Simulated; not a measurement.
The reference is GaN in the CsCl type structure (space group Pm-3m, No. 221; a = 2.703 Å; a hypothetical phase, not in the database extracts checked).

Levels (PAW): PBEsol (420 eV, spin-orbit coupling left out); r2SCAN (500 eV, scalar-relativistic without spin-orbit coupling).

The geometry is relaxed with PBEsol.

| Quantity | Value |
|---|---|
| PBEsol pressure | 0.0 GPa |

Q: Predict the pressure from r2SCAN.

A: The pressure goes from zero to -0.8 GPa.

Single points use the geometry relaxed with PBEsol. Their cutoffs differ, which shifts pressures a little. No phonon test of stability was made. The final runs are not spin-polarised.
